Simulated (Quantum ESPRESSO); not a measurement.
Quantum ESPRESSO run on a (110) slab of Fe (cut from a parent of space group no. 229; 3 atoms in the cell): self-consistent single point.

Method: PBE, PSlibrary PAW (PBE) pseudopotentials (plane waves; Quantum ESPRESSO).

```
Fe
1.0
    2.47804     0.00000     0.00000
   -3.30405     2.33631     0.00000
    0.00000     0.00000    18.04659
Fe
3
Direct
  0.00000   0.75000   0.38788
  0.00000   0.25000   0.50000
  0.00000   0.75000   0.61211
```
Moments meant for the start (each program seeds them in its own way; μB, in the order of the atoms Fe Fe Fe): 4.0 4.0 4.0.

Reference input (self-consistent single point, DFT, PBE, plane waves, PSlibrary PAW (PBE) pseudopotentials): ecutwfc = 55 Ry; ecutrho = 330 Ry; occupations = smearing; smearing = gaussian; degauss = 0.0073499 Ry; nspin = 2; potentials = {Fe: Fe.pbe-n-kjpaw_psl.1.0.0.UPF}; K_POINTS = automatic 10 10 1 0 0 0; conv_thr = 1e-10 Ry; mixing_beta = 0.3. This run's input differs from it in these lines:

```diff
@@ -12,4 +12,4 @@
     ntyp = 1,
-    ecutwfc = 55,
-    ecutrho = 330,
+    ecutwfc = 38,
+    ecutrho = 228,
     occupations = 'smearing',
```

Output, abridged:

```
     Self-consistent Calculation

     iteration #  1     ecut=    38.00 Ry     beta= 0.30

---- Real-time Memory Report at c_bands before calling an iterative solver
           180 MiB given to the printing process from OS
           120 MiB allocation reported by mallinfo(arena+hblkhd)
------------------

     negative rho (up, down):  2.582E-04 6.799E-05

     total energy              =    -424.79366793 Ry
     estimated scf accuracy    <       0.66748435 Ry

     total magnetization       =     7.44 Bohr mag/cell
     absolute magnetization    =     7.44 Bohr mag/cell

     iteration #  2     ecut=    38.00 Ry     beta= 0.30

   [... lines left out ...]
     absolute magnetization    =     7.36 Bohr mag/cell

     iteration # 37     ecut=    38.00 Ry     beta= 0.30

---- Real-time Memory Report at c_bands before calling an iterative solver
           287 MiB given to the printing process from OS
           157 MiB allocation reported by mallinfo(arena+hblkhd)
------------------

     negative rho (up, down):  3.739E-04 8.398E-05

     Magnetic moment per site  (integrated on atomic sphere of radius R)
     atom   1 (R=0.412)  charge=  6.3763  magn=  2.4424
     atom   2 (R=0.412)  charge=  6.4546  magn=  2.1665
     atom   3 (R=0.412)  charge=  6.3763  magn=  2.4424
     End of self-consistent calculation

     the Fermi energy is     1.3901 ev

!    total energy              =    -425.13177926 Ry
     estimated scf accuracy    <          1.2E-11 Ry
     smearing contrib. (-TS)   =      -0.00090153 Ry
     internal energy E=F+TS    =    -425.13087773 Ry

      -> PAW hartree energy AE =     125.71115211 Ry
      -> PAW hartree energy PS =    -125.54594827 Ry
      -> PAW xc energy AE      =    -334.77575585 Ry
      -> PAW xc energy PS      =      91.82231795 Ry
      -> total E_H with PAW    =     468.79122757 Ry
      -> total E_XC with PAW   =    -335.34728265 Ry

     total magnetization       =     6.90 Bohr mag/cell
     absolute magnetization    =     7.36 Bohr mag/cell

     convergence has been achieved in  37 iterations

     negative rho (up, down):  3.739E-04 8.398E-05

   [... lines left out ...]
     Total force =     0.024341     Total SCF correction =     0.000003
   [... lines left out ...]

     negative rho (up, down):  3.739E-04 8.398E-05
          total   stress  (Ry/bohr**3)                   (kbar)     P=      -36.49
  -0.00025354  -0.00005644   0.00000000          -37.30       -8.30        0.00
  -0.00005644  -0.00029345   0.00000000           -8.30      -43.17        0.00
   0.00000000   0.00000000  -0.00019724            0.00        0.00      -29.01

   JOB DONE.
```

The run converged in 37 iterations. Against the reference run the free energy rises by 42.5 meV/atom, the largest force hardly changes (0.447 to 0.443 eV/Å) and the size of the net moment stays at 2.30 μB/atom.

The starting cell has typed, rounded lattice constants, without a prior relaxation at this level. The slab is cut from that crystal, and its faces are unrelaxed. Its lattice was rescaled by up to half a per cent. The magnetic order is the one reached from the typed start; others were not searched systematically.

Cost on one core of a shared machine: roughly 5 min.
